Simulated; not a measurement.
Structure of amorphous germanium selenide (Ge₂₄Se₃₆) (periodic cell):

```xyz
60
Lattice="11.8577 -0.2009 0.6853 -0.2009 11.3243 0.8376 0.6853 0.8376 12.1273" Properties=species:S:1:pos:R:3 pbc="T T T"
Ge    10.9507     9.1247     9.9092
Ge     4.8044     7.1837    11.1538
Ge    11.0229     7.2837     6.0753
Ge     8.6696     6.0930     1.7307
Ge    10.1120     1.3444     9.1541
Ge     4.1490    10.4736     1.3136
Ge     3.2020     8.9544     4.5074
Ge    12.2288     1.5283    10.8351
Ge     0.6668     4.4081    11.9522
Ge     2.6372     5.6054     5.2319
Ge     7.9956     6.1741    10.6166
Ge     7.2081     6.2418     6.7184
Ge     6.5058    10.9973     5.8529
Ge     4.9765     4.7118     4.6729
Ge     3.3957     9.7825     7.4461
Ge     5.8006     3.9529    10.9215
Ge     2.7788     1.7417     4.9570
Ge    11.7031     5.2649     3.1150
Ge     8.4403    10.8806    12.9503
Ge     9.9994    11.1641     6.7635
Ge    12.1583     3.9463     7.6650
Ge     8.2502     3.3422     5.1900
Ge     2.1459    10.5429    10.9234
Ge     8.9627     0.3433     2.6073
Se     9.5017     1.8263    12.4131
Se     6.3257     9.6437    12.6802
Se     2.8561     8.6850     9.5177
Se     1.4870     9.8554     5.9516
Se     4.2515    10.9576     3.6587
Se     2.7614     3.4070     6.8743
Se     9.9364     3.8009     2.1579
Se     5.9766     1.5543    11.0555
Se     4.7109     8.1644     6.2378
Se     8.0321     9.3739     3.1568
Se    10.4238     7.2576     3.3024
Se     7.0524     1.6635     3.3562
Se     2.6007     1.2759     8.9695
Se     6.1055     3.7761     6.6145
Se     7.8115     4.0318     9.5371
Se     0.8377     4.1425     4.2461
Se     1.9932     9.5307     1.1223
Se     8.8098    10.4021    10.5138
Se     3.9080     5.0037    10.0246
Se     0.7271     1.3776     0.2642
Se     1.2955     6.4757     7.0939
Se    10.1694     6.9162    11.2183
Se    11.7274     4.0276    10.4119
Se     4.2485     3.0158     3.2283
Se    11.8819     0.4432     7.5370
Se     8.2803     1.1090     6.6914
Se     6.7955     6.1058     4.0233
Se    11.0740     0.4960     3.7650
Se     9.5906     5.4442     7.0192
Se     2.6008     7.1525     3.1686
Se     1.3848     5.3599     0.5751
Se    11.7748     9.7874    12.2040
Se     4.7774     0.5724     6.5251
Se     6.6877     5.5154    12.6278
Se     9.2598     8.9070     7.0507
Se     6.6601     7.7812     9.5141
```

Computed with PBE-D3(BJ), scalar-relativistic without spin-orbit coupling, PAW (unnamed code default set, large-core Se) (plane waves to 420 eV).

Preparation: random packing, a CHGNet melt and quench, and a DFT relaxation. The hot cell started wider than the set density and was brought back towards it in steps. It is the lowest in DFT energy of 4 quenches. It is a model cell: composition and starting density were chosen by hand, and all elements were melted together. The geometry includes D3(BJ) dispersion. A short ab initio anneal came between quench and relaxation. Its density started from a set value of 4.19 and ended at 4.72 g/cm³. The simulated quench (nominally 120 K/ps over its main leg) is rapid and tends to freeze in more defects than a deposited or slowly cooled glass has. A cell of this size samples the disorder only roughly. Volume and shape were free in the relaxation. On a 2×2×2 Γ-centred mesh force components of up to 0.16 eV/Å stay, since the relaxation ran on one k-point at (1/4, 1/4, 1/4).

Bonds are counted up to Ge-Ge 2.85 Å, Ge-Se 2.94 Å, Se-Se 2.76 Å.

Task: Give the coordination numbers, mean bond lengths and angles.

Result: 
- Mean coordination of Ge = 3.71 (8 with 3, 15 with 4, 1 with 5)
- Mean coordination of Se = 2.36 (23 with 2, 13 with 3)
- Mean Ge-Se bond = 2.515 Å (spread 0.141 Å, 85 counted)
- Mean Ge-Ge bond = 2.638 Å (spread 0.072 Å, 2 counted)
- Bond angle at Ge = mean 104.9°, spread 17.2°
- Bond angle at Se = mean 94.9°, spread 15.8°

Task: List the pairs of like atoms that count as bonded by the rules above.

Result: Ge5-Ge8 (2.71 Å), Ge10-Ge14 (2.57 Å).
